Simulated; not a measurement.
Input:

```yaml
crystal:
  lattice:
    - [3.19173, 0.00000, 0.00000]
    - [1.59586, 2.76412, 0.00000]
    - [0.00000, 0.00000, 12.47178]
  atoms:
    - { symbol: W, position: [0.66667, 0.66667, 0.75000] }
    - { symbol: W, position: [0.33333, 0.33333, 0.25000] }
    - { symbol: Se, position: [0.66667, 0.66667, 0.38601] }
    - { symbol: Se, position: [0.33333, 0.33333, 0.88601] }
    - { symbol: Se, position: [0.33333, 0.33333, 0.61399] }
    - { symbol: Se, position: [0.66667, 0.66667, 0.11399] }
```

No spin polarisation.

Method: PBEsol-D3(BJ), scalar-relativistic without spin-orbit coupling. k-mesh 12×12×3 (Γ-centred); smearing 0.05 eV (Fermi–Dirac).

Question: What band gap does the calculation give?

Answer: 0.69 eV.

Question: Estimate the smallest direct gap.

Answer: 1.54 eV.

Question: Estimate the mean in-plane stress (compression positive).

Answer: +3.3 GPa.

Question: What valence-band top at Γ (three highest levels, from the VBM) does the calculation give?

Answer: 0.00, -0.83, -1.26 eV.

With W present, leaving out spin-orbit coupling can change the band edges. The cells carry an imposed strain or load. Whether these cells are dynamically stable was not tested. The cell was made from WSe2 (space group P6_3/mmc, No. 194; layered, stacked along the Cartesian z axis) by this change: biaxial strain −1.20 %, plane normal [001], relaxed out of plane.
